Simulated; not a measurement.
Gap of zinc blende MgSe, (110) cell, strained to AlAs (MgSe held in this type, which need not be the stable form; held in plane at the lattice of AlAs), on one geometry relaxed at PBE.

Methods: r2SCAN (plane waves to 500 eV, PAW); HSE06 (plane waves to 420 eV, PAW). Geometries and values that name no level are of the first. Spin–orbit coupling is left out. Its k-point mesh 8×6×7, Fermi–Dirac width 0.01 eV. HSE06 ran on meshes of its own (5×4×5); its edges and gaps are taken over the mesh and over extra points off it, mostly where PBE has its edges.

```json
[
 {"level": "r2SCAN", "gap (eV)": "?"},
 {"level": "HSE06", "gap (eV)": "3.37"}
]
```

Q: Some entries are withheld; supply them.

A: 
- r2SCAN, gap (eV): 3.08
